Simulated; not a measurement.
For LiAlO2 (R-3m, No. 166; structure not from a measured cell), LDA (PAW) gives:

equilibrium lattice constant a: 2.772 Å
c axis length: 13.944 Å

What does r²SCAN-D4 (PAW) give for the same quantities?


- lattice constant a: 2.790 Å (grows by 0.6 %)
- lattice parameter c: 14.091 Å (increases by 1.1 %)

Changes are worked out from the printed values.

Unless a cell is named, each level is at its own relaxed cell (LDA 7.73, r²SCAN-D4 7.92 Å³/atom).

Caveats: the relaxation could not lower the start's symmetry, so the cell can be a saddle point above a distorted one (LDA, r²SCAN-D4). The program's density-functional and Hartree–Fock values are scalar-relativistic unless marked +SOC, with PAW data made under PBE.
